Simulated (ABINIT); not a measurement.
## Worked example: self-consistent single point of MgCo₂O₄ (I4_1/a, 14 atoms in the cell) in ABINIT

Level of theory: LDA (PW92), PAW (JTH v2.0 LDA PAW) (plane waves; ABINIT 10.0.3).

Input as run:

```
# Mg(CoO2)2, JTH v2.0 LDA PAW
pp_dirpath "./"
pseudos "Mg.LDA_PW-JTH.xml, Co.LDA_PW-JTH.xml, O.LDA_PW-JTH.xml"
acell 11.5211570209 11.5211570209 11.5211570209
rprim
        -0.4890941819    0.4890941819    0.7222006387
         0.4890941819   -0.4890941819    0.7222006387
         0.4890941819    0.4890941819   -0.7222006387
natom 14
ntypat 3
znucl 12 27 8
typat 1 1 2 2 2 2 3 3 3 3 3 3 3 3
xcart
         5.6349308673   -0.0000000000    4.1602934795
        -0.0000000000   -0.0000000000    8.3205869589
         2.8174654337    5.6349308673    6.2404402192
         0.0000000000    2.8174654337    2.0801467397
        -2.8174654337    5.6349308673    6.2404402192
         0.0000000000    8.4523963010    2.0801467397
         2.6078460054    5.4700527901    2.2803400620
         5.7998089445   -3.0270848619    6.4406335414
         3.0270848619    0.1648780772   10.6009270209
         5.4700527901    3.0270848619    6.4406335414
         8.6620157292    0.1648780772    1.8799534175
        -0.1648780772    3.0270848619    6.0402468970
         2.6078460054   -0.1648780772    1.8799534175
         5.7998089445    2.6078460054   -2.2803400620
ecut 30 Ha
pawecutdg 60 Ha
pawxcdev 0
occopt 7
tsmear 0.00183747
nband 84
kptopt 1
ngkpt 3 3 3
nshiftk 1
shiftk 0 0 0
nstep 50
tolvrs 1.0e-12
prtwf 0
prtden 0
enunit 1
```

The program printed (abridged):

```
 Symmetries : space group I4_1/a (# 88); Bravais tI (body-center tetrag.)

 -outvars: echo values of preprocessed input variables --------
            acell      1.1521157021E+01  1.1521157021E+01  1.1521157021E+01 Bohr
             ecut      3.00000000E+01 Hartree
           enunit           1
              ixc       -1012
         kptrlatt        3    0    0      0    3    0      0    0    3
          kptrlen      3.38095852E+01
            natom          14
            nband          84
            ngfft          60      60      60
          ngfftdg          90      90      90
             nkpt           6
            nstep          50
             nsym           8
           ntypat           3
           occopt           7
        pawecutdg      6.00000000E+01 Hartree
         pawxcdev           0
            rprim     -4.8909418190E-01  4.8909418190E-01  7.2220063870E-01
                       4.8909418190E-01 -4.8909418190E-01  7.2220063870E-01
                       4.8909418190E-01  4.8909418190E-01 -7.2220063870E-01
          spgroup          88
           tolvrs      1.00000000E-12
           tsmear      1.83747000E-03 Hartree
            typat      1  1  2  2  2  2  3  3  3  3  3  3  3  3
           useylm           1
             xred      2.4999999999E-01  7.4999999998E-01  4.9999999998E-01
                       4.9999999999E-01  4.9999999998E-01 -1.6793740010E-11
                       8.7499999999E-01  6.2499999998E-01  7.4999999998E-01
                       3.7499999999E-01  1.2499999998E-01  2.4999999998E-01
                       8.7499999999E-01  1.2499999998E-01  2.4999999998E-01
                       8.7499999999E-01  1.2499999998E-01  7.4999999998E-01
                       6.2239999999E-01  3.6842999999E-01  7.1676999999E-01
                       1.1843000000E-01  9.0165999998E-01  2.4603000000E-01
                       6.5165999999E-01  9.0562999996E-01  2.8322999997E-01
                       6.5562999998E-01  8.7239999997E-01  7.5396999997E-01
                       1.2760000000E-01  8.8156999997E-01  7.8322999997E-01
                       6.3156999999E-01  3.4833999998E-01  2.5396999997E-01
                       9.8339999996E-02  3.4436999999E-01  2.1676999999E-01
                       9.4370000007E-02  3.7759999998E-01  7.4603000000E-01
            znucl       12.00000   27.00000    8.00000

== DATASET  1 ==================================================================

 Real(R)+Recip(G) space primitive vectors, cartesian coordinates (Bohr,Bohr^-1):
 R(1)= -5.6349309  5.6349309  8.3205870  G(1)=  0.0000000  0.0887322  0.0600919
 R(2)=  5.6349309 -5.6349309  8.3205870  G(2)=  0.0887322  0.0000000  0.0600919
 R(3)=  5.6349309  5.6349309 -8.3205870  G(3)=  0.0887322  0.0887322  0.0000000
 Unit cell volume ucvol=  1.0567959E+03 bohr^3
 Angles (23,13,12)=  1.21437876E+02  1.21437876E+02  8.75270612E+01 degrees

 Coarse grid specifications (used for wave-functions):

 getcut: wavevector=  0.0000  0.0000  0.0000  ngfft=  60  60  60
         ecut(hartree)=     30.000   => boxcut(ratio)=   2.11276

 Fine grid specifications (used for densities):

 getcut: wavevector=  0.0000  0.0000  0.0000  ngfft=  90  90  90
         ecut(hartree)=     60.000   => boxcut(ratio)=   2.24059

   1.58419206E+04                                ecore*ucvol(ha*bohr**3)

_setup2: Arith. and geom. avg. npw (full set) are    8298.407    8298.387

--- !BeginCycle
solver: {iscf: 17, nstep: 50, nline: 4, wfoptalg: 10, }
tolerances: {tolvrs: 1.00E-12, }
...

     iter   Etot(hartree)      deltaE(h)  residm     nres2
 ETOT  1  -833.70472101115    -8.337E+02 7.598E+00 2.705E+02
 ETOT  2  -842.69471385738    -8.990E+00 8.913E-02 6.821E+02
 ETOT  3  -842.48249963812     2.122E-01 1.097E-01 2.310E+02
 ETOT  4  -842.60793703989    -1.254E-01 4.278E-02 4.412E+02
 ETOT  5  -842.60615744284     1.780E-03 8.988E-03 4.348E+02
 ETOT  6  -842.41771905528     1.884E-01 6.079E-03 1.384E+02
   [... 15 lines left out ...]
 ETOT 22  -842.36348412449     2.058E-11 1.158E-05 2.939E-10
 ETOT 23  -842.36348412451    -2.080E-11 6.388E-06 5.451E-10
 ETOT 24  -842.36348412452    -1.012E-11 5.876E-06 3.300E-11
 ETOT 25  -842.36348412450     1.705E-11 3.175E-06 1.724E-11
 ETOT 26  -842.36348412451    -1.103E-11 2.960E-06 5.301E-13

 At SCF step   26       nres2   =  5.30E-13 < tolvrs=  1.00E-12 =>converged.

 Cartesian components of stress tensor (hartree/bohr^3)
  sigma(1 1)=  1.09162025E-03  sigma(3 2)=  0.00000000E+00
  sigma(2 2)=  1.09162025E-03  sigma(3 1)=  0.00000000E+00
  sigma(3 3)=  1.20099006E-03  sigma(2 1)=  0.00000000E+00

 ----iterations are completed or convergence reached----

 reduced coordinates (array xred) for   14 atoms
       0.249999999994      0.749999999978      0.499999999983
       0.499999999994      0.499999999978     -0.000000000017
       0.874999999994      0.624999999978      0.749999999983
       0.374999999994      0.124999999978      0.249999999983
       0.874999999994      0.124999999978      0.249999999983
       0.874999999994      0.124999999978      0.749999999983
       0.622399999991      0.368429999986      0.716769999993
       0.118430000003      0.901659999976      0.246029999995
       0.651659999993      0.905629999965      0.283229999973
       0.655629999981      0.872399999974      0.753969999971
       0.127599999998      0.881569999969      0.783229999973
       0.631569999986      0.348339999979      0.253969999971
       0.098339999996      0.344369999991      0.216769999993
       0.094370000007      0.377599999981      0.746029999995
 cartesian forces (eV/Angstrom) at end:
    1      0.00000000000000    -0.00000000000000    -0.00000000000000
    2      0.00000000000000    -0.00000000000000    -0.00000000000000
    3      0.00000000000000    -0.00000000000000    -0.00000000000000
    4      0.00000000000000    -0.00000000000000    -0.00000000000000
    5     -0.00000000000000    -0.00000000000000    -0.00000000000000
    6     -0.00000000000000    -0.00000000000000    -0.00000000000000
    7     -1.85047779003424     0.34114648387167     1.29927156252734
    8     -0.34114648387167    -1.85047779003424     1.29927156252734
    9      1.85047779003424    -0.34114648387167     1.29927156252734
   10      0.34114648387167     1.85047779003424     1.29927156252734
   11      1.85047779003424    -0.34114648387167    -1.29927156252734
   12      0.34114648387167     1.85047779003424    -1.29927156252734
   13     -1.85047779003424     0.34114648387167    -1.29927156252734
   14     -0.34114648387167    -1.85047779003424    -1.29927156252734
 frms,max,avg= 9.9797467E-01 1.8504778E+00   0.000E+00  0.000E+00  0.000E+00 e/A
 length scales= 11.521157020900 11.521157020900 11.521157020900 bohr
              =  6.096733712047  6.096733712047  6.096733712047 angstroms
 Fermi (or HOMO) energy (eV) =   5.77991   Average Vxc (eV)= -10.92770
 Eigenvalues (   eV  ) for nkpt=   6  k points:
 kpt#   1, nband= 84, wtk=  0.03704, kpt=  0.0000  0.0000  0.0000 (reduced coord)
 -88.54432  -88.54212  -88.54166  -88.54166  -67.83000  -67.82979  -52.27297  -52.25920
 -52.25198  -52.25198  -52.24279  -52.24088  -52.23577  -52.23577  -52.17780  -52.17154
 -52.17084  -52.17084  -35.26010  -35.26010  -35.25873  -35.25873  -35.24490  -35.24330
 -13.07611  -11.99557  -11.83347  -11.81768  -11.81768  -11.81450  -11.75785  -11.75785
  -1.03248   -0.48851   -0.48851   -0.48507    0.07208    0.53813    0.59017    1.25654
   1.26211    1.57844    1.57844    1.68901    1.83228    1.93601    1.93601    2.20981
   2.36298    2.36298    2.65507    2.87393    2.87393    3.62090    3.62090    3.63964
   4.32696    4.32981    4.85994    4.90232    4.90232    4.94414    5.18692    5.20944
   5.20944    5.37517    5.42959    5.42959    6.53237    6.60765    6.60765    6.73489
   7.04362    7.04362    7.07679    7.13118    8.74172   12.30350   12.30350   12.35890
  13.16790   13.16790   13.29759   13.47036
 prteigrs : prtvol=0 or 1, do not print more k-points.

--- !EnergyTerms
comment             : Components of total free energy in Hartree
kinetic             :  1.12977327559792E+02
hartree             :  2.67460240266981E+02
xc                  : -3.75497968017965E+01
Ewald energy        : -4.66564899747857E+02
psp_core            :  1.49905198540175E+01
local_psp           : -8.26108927591005E+02
spherical_terms     :  9.24320522730552E+01
internal            : -8.42363484186813E+02
'-kT*entropy'       : -2.90932691210298E-15
total_energy        : -8.42363484186813E+02
total_energy_eV     : -2.29218761178544E+04
...

-Cartesian components of stress tensor (GPa)         [Pressure= -3.3189E+01 GPa]
- sigma(1 1)=  3.21165713E+01  sigma(3 2)=  0.00000000E+00
- sigma(2 2)=  3.21165713E+01  sigma(3 1)=  0.00000000E+00
- sigma(3 3)=  3.53343415E+01  sigma(2 1)=  0.00000000E+00

 Calculation completed.
```

The run converged in 26 iterations.

The starting cell comes from a database of computed structures (which also holds hypothetical and non-ambient phases and stackings), without a prior relaxation at this level. Its lattice was rescaled by a random factor within 2.5 % of one. With a pressure of about -33 GPa the cell is away from its equilibrium volume at this level. Forces in this geometry exceed 1 eV/Å. The run is not spin-polarised, so cobalt could carry no moment: energy, forces and pressure are those of the nonmagnetic state, and a magnetic state, which was not tried, may lie lower in this stretched cell.

Cost on one core of a shared machine: roughly 20 min.
